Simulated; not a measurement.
F on monolayer 1H WS2, one in a 3x3 cell, energies for each (79.2 Å²). Energies are against ½ F2(g), without zero-point or thermal terms; each row is named by its start.

Calculation: PBE (plane waves to 420 eV, PAW).

Slab: 28 atoms; k 2x2x1, smearing 0.01 eV, dipole-corrected; 1 atoms held, the rest relaxed; each run with such symmetry as its start has; spin-polarised, no spin-orbit, no U, no dispersion correction.

A negative adsorption energy means that the adsorbate is more stable on the surface than in its reference. Starts that drift may end in the same place. Heights count from the host atoms within 0.3 Å of the top one.

| starting site | E_ads (eV) | height (Å) | nearest host atom (Å) | bonded to | change of the vacuum step (eV) | lateral drift (Å) | moment (μB) |
|---|---|---|---|---|---|---|---|
| top S | -0.39 | 1.85 | S 1.89 | S | 0.69 | 0.0 | 1.0 |
| over W at depth 1.6 Å | -0.40 | 1.78 | S 1.89 | S | 0.65 | 1.6 | 1.0 |
| hollow S-S-S | -0.40 | 1.77 | S 1.89 | S | 0.65 | 1.2 | 1.0 |
| bridge S-S (span 3.2 Å) | -0.40 | 1.77 | S 1.89 | S | 0.64 | 1.1 | 1.0 |
